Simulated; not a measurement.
A structure of (MgSe)6/(CdS)6 zinc blende (001) superlattice on CdS (MgSe and CdS held in this type, which need not be the stable form) off equilibrium:

```
CELL_PARAMETERS angstrom
      4.19022     0.00000     0.00000
      0.00000     4.19022     0.00000
      0.00000     0.00000    35.85693
ATOMIC_POSITIONS crystal
  Mg 0.00000 0.00000 0.00000
  Se 0.50000 0.00000 0.04202
  Mg 0.50000 0.50000 0.08404
  Se 0.00000 0.50000 0.12606
  Mg 0.00000 0.00000 0.16809
  Se 0.50000 0.00000 0.21011
  Mg 0.50000 0.50000 0.25213
  Se 0.00000 0.50000 0.29415
  Mg 0.00000 0.00000 0.33617
  Se 0.50000 0.00000 0.37819
  Mg 0.50000 0.50000 0.42021
  Se 0.00000 0.50000 0.46224
  Cd 0.00000 0.00000 0.50390
  S  0.50000 0.00000 0.54521
  Cd 0.50000 0.50000 0.58653
  S  0.00000 0.50000 0.62784
  Cd 0.00000 0.00000 0.66915
  S  0.50000 0.00000 0.71046
  Cd 0.50000 0.50000 0.75177
  S  0.00000 0.50000 0.79309
  Cd 0.00000 0.00000 0.83440
  S  0.50000 0.00000 0.87571
  Cd 0.50000 0.50000 0.91702
  S  0.00000 0.50000 0.95833
```

These are PBE (plane waves to 420 eV, PAW) values and carry that method's errors. No spin–orbit coupling. Its k-point mesh 6×6×1, Fermi–Dirac width 0.01 eV.

Question: What forces act on the atoms (eV/Å, in the order given), and what is the pressure?

Answer: 
```json
[
 {"atom": "Mg1", "Fx": "0.000", "Fy": "0.000", "Fz": "-0.617"},
 {"atom": "Se2", "Fx": "0.000", "Fy": "0.000", "Fz": "-0.035"},
 {"atom": "Mg3", "Fx": "0.000", "Fy": "0.000", "Fz": "-0.008"},
 {"atom": "Se4", "Fx": "0.000", "Fy": "0.000", "Fz": "0.001"},
 {"atom": "Mg5", "Fx": "0.000", "Fy": "0.000", "Fz": "0.000"},
 {"atom": "Se6", "Fx": "0.000", "Fy": "0.000", "Fz": "0.000"},
 {"atom": "Mg7", "Fx": "0.000", "Fy": "0.000", "Fz": "0.000"},
 {"atom": "Se8", "Fx": "0.000", "Fy": "0.000", "Fz": "0.000"},
 {"atom": "Mg9", "Fx": "0.000", "Fy": "0.000", "Fz": "-0.001"},
 {"atom": "Se10", "Fx": "0.000", "Fy": "0.000", "Fz": "0.003"},
 {"atom": "Mg11", "Fx": "0.000", "Fy": "0.000", "Fz": "0.019"},
 {"atom": "Se12", "Fx": "0.000", "Fy": "0.000", "Fz": "-0.658"},
 {"atom": "Cd13", "Fx": "0.000", "Fy": "0.000", "Fz": "0.618"},
 {"atom": "S14", "Fx": "0.000", "Fy": "0.000", "Fz": "0.072"},
 {"atom": "Cd15", "Fx": "0.000", "Fy": "0.000", "Fz": "0.010"},
 {"atom": "S16", "Fx": "0.000", "Fy": "0.000", "Fz": "0.000"},
 {"atom": "Cd17", "Fx": "0.000", "Fy": "0.000", "Fz": "0.000"},
 {"atom": "S18", "Fx": "0.000", "Fy": "0.000", "Fz": "0.000"},
 {"atom": "Cd19", "Fx": "0.000", "Fy": "0.000", "Fz": "0.000"},
 {"atom": "S20", "Fx": "0.000", "Fy": "0.000", "Fz": "0.001"},
 {"atom": "Cd21", "Fx": "0.000", "Fy": "0.000", "Fz": "0.001"},
 {"atom": "S22", "Fx": "0.000", "Fy": "0.000", "Fz": "-0.003"},
 {"atom": "Cd23", "Fx": "0.000", "Fy": "0.000", "Fz": "0.003"},
 {"atom": "S24", "Fx": "0.000", "Fy": "0.000", "Fz": "0.592"}
]
```

Pressure: 0.48 GPa.
